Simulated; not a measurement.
# Hypothetical ReO3 type LaBr3, response to strain

Consider LaBr3 in the ReO3 type structure (space group Pm-3m, No. 221; a = 5.8854 Å; a hypothetical phase, not in the database extracts checked). Axes: x, y, z lie along the cube axes.

Strains are applied to the cell and any free atomic positions relax; under biaxial strain the out-of-plane vector relaxes too; under stress the whole cell relaxes.

Levels (PAW): PBE (420 eV, scalar-relativistic without spin-orbit coupling); PBEsol (420 eV, no SOC).

The base cell above is that of PBE; each level relaxes its own structures.

Notes on the quantities. energy relative to the base: free energy F.

```tsv
case	energy relative to the base, PBE	energy relative to the base, PBEsol
biaxial strain −1.71 %, plane normal [001], relaxed out of plane	+6.8 meV/atom	+7.4 meV/atom
biaxial strain −0.60 %, plane normal [001], relaxed out of plane	+0.8 meV/atom	+0.9 meV/atom
biaxial strain +0.96 %, plane normal [001], relaxed out of plane	+2.0 meV/atom	+2.1 meV/atom
biaxial strain +3.00 %, plane normal [001], relaxed out of plane	+18 meV/atom	+19 meV/atom
biaxial strain −0.90 %, plane normal [111], relaxed out of plane	+0.4 meV/atom	+0.4 meV/atom
isotropic strain −4.05 %	+67 meV/atom	+72 meV/atom
isotropic strain −2.94 %	+34 meV/atom	+36 meV/atom
isotropic strain +4.35 %	+58 meV/atom	+61 meV/atom
uniaxial strain ε_xx = −1.44 %	+2.3 meV/atom	+2.5 meV/atom
uniaxial strain ε_xx = −0.83 %	+0.7 meV/atom	+0.8 meV/atom
tensor shear ε_xz = +2.18 %	+1.0 meV/atom	+0.9 meV/atom
uniaxial stress, 1 GPa tension along z	+2.7 meV/atom	+2.3 meV/atom
```

The two levels differ by at most about 4.5 meV/atom. Near ties aside, they put the cases in the same order.

Stability under load was not tested beyond the relaxation.
